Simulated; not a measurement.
Ba(Zr,Sn)S3: Ba2SnZrS6

A 20-atom cell of Ba(Zr,Sn)S3 started in the GdFeO3-type perovskite structure, site fractions Zr 0.500, Sn 0.500, short-range order +0.33 in the first shell of the mixed sites (0 is random, a negative value favours unlike neighbours), space group P2_1/c at the end, an ordered arrangement that its symmetry holds.

Levels used, each named beside its values: PBE (plane waves to 420 eV, PAW); PBE with spin-orbit coupling (plane waves to 420 eV, PAW); HSE06 (plane waves to 420 eV, PAW). Geometries and values that name no level are of the first. Values not marked SOC have no spin–orbit coupling. Its k-point mesh 3×3×2, Fermi–Dirac width 0.01 eV. HSE06 ran on meshes of its own (2×2×2); its edges and gaps are taken over the mesh and over extra points off it, mostly where PBE has its edges.

* **volume per atom**: 25.59 Å³
* **Ba–S bonds**: 3.288 Å on average, from 3.144 to 3.519 (32)
* **Ba–Zr bonds**: 4.346 Å on average, from 4.050 to 4.691 (16)
* **S–Zr bonds**: 2.565 Å on average, from 2.558 to 2.577 (12)
* **S–Sn bonds**: 2.605 Å on average, from 2.587 to 2.634 (12)
* **check of the structure type**: not passed: over a tenth of the atoms count other neighbours than the ideal type within 1.2 times their shortest bond (scaled by covalent radii), so no mixing enthalpy is given
* **PBE gap over the mesh and listed points off it**: 0.70 eV
* **HSE06 gap (2×2×2 mesh)**: 1.26 eV
* **PBE+SOC gap over the mesh and listed points off it**: 0.68 eV

```
CELL_PARAMETERS angstrom
      0.00000     0.00000     7.04969
      7.19512    -0.08488     0.00000
     -0.11929    10.09119     0.00000
ATOMIC_POSITIONS crystal
  Ba 0.01501 0.06215 0.24472
  Ba 0.98499 0.93785 0.75528
  Ba 0.51501 0.43785 0.75528
  Ba 0.48499 0.56215 0.24472
  Zr 0.50000 0.00000 0.00000
  Zr 0.00000 0.50000 0.00000
  Sn 0.00000 0.50000 0.50000
  Sn 0.50000 0.00000 0.50000
  S  0.57396 0.99753 0.24811
  S  0.42604 0.00247 0.75189
  S  0.07396 0.50247 0.75189
  S  0.92604 0.49753 0.24811
  S  0.78874 0.21004 0.96829
  S  0.21126 0.78996 0.03171
  S  0.28874 0.28996 0.03171
  S  0.71126 0.71004 0.96829
  S  0.70091 0.69963 0.54573
  S  0.29909 0.30037 0.45427
  S  0.20091 0.80037 0.45427
  S  0.79909 0.19963 0.54573
```
